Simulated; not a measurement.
The parent structure is SiC in the wurtzite structure (space group P6_3mc, No. 186).

```xyz
4
Lattice="3.0920 0.0000 0.0000 -1.5460 2.6777 0.0000 0.0000 0.0000 5.0743" Properties=species:S:1:pos:R:3 pbc="T T T"
Si     0.0000     1.7851     5.0721
Si     1.5460     0.8926     2.5350
C      0.0000     1.7851     1.9050
C      1.5460     0.8926     4.4421
```

Cartesian axes are those of the cell as printed.

Calculations: PBE, without spin-orbit coupling.

Base values:

* **Smallest direct gap**: 3.94 eV

One thing is altered: the cell is compressed by 3.00 % along z with no lateral relaxation; the atoms relax in the strained cell.

Problem. Estimate the effect on the hole mass, valley order and smallest direct gap.

Solution. The hole mass is 0.23 mₑ along z, 2.3 mₑ across (at Γ); the valley order (the lowest conduction-band minima on the path, energy above the VBM, named in the base's zone) amounts to K (1/3, 1/3, 0) 2.31 eV; M (1/2, 0, 0) 2.45 eV; the smallest direct gap decreases by 0.188 eV (3.94 eV → 3.76 eV).

Masses are band curvatures over ±0.01 Å⁻¹ around the edge. Whether these cells are dynamically stable was not tested.
